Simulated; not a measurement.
# Response to strain in MgSe

Take MgSe in the rock salt structure (space group Fm-3m, No. 225; a = 5.4724 Å) as the base. Axes: x, y, z lie along the cube axes.

Strains are applied to the cell and any free atomic positions relax.

Calculations: r2SCAN (PAW, spin-orbit coupling left out).

```json
[
 {"uniaxial strain ε_zz (%)": "0", "band gap (eV)": "2.48"},
 {"uniaxial strain ε_zz (%)": "0.5", "band gap (eV)": "?"},
 {"uniaxial strain ε_zz (%)": "1", "band gap (eV)": "2.41"},
 {"uniaxial strain ε_zz (%)": "1.5", "band gap (eV)": "2.38"},
 {"uniaxial strain ε_zz (%)": "2", "band gap (eV)": "2.35"},
 {"uniaxial strain ε_zz (%)": "2.5", "band gap (eV)": "2.32"},
 {"uniaxial strain ε_zz (%)": "3", "band gap (eV)": "2.30"}
]
```

Fit E_g = E₀ + Dε (ε in %) to the rows shown and predict the withheld row.

Least squares on the printed values gives E₀ = 2.47 eV, D = -60.6 meV per % of strain (largest residual 0.01 eV); this predicts 2.44 eV, and the run gives 2.44 eV, in agreement.

Whether these cells are dynamically stable was not tested.
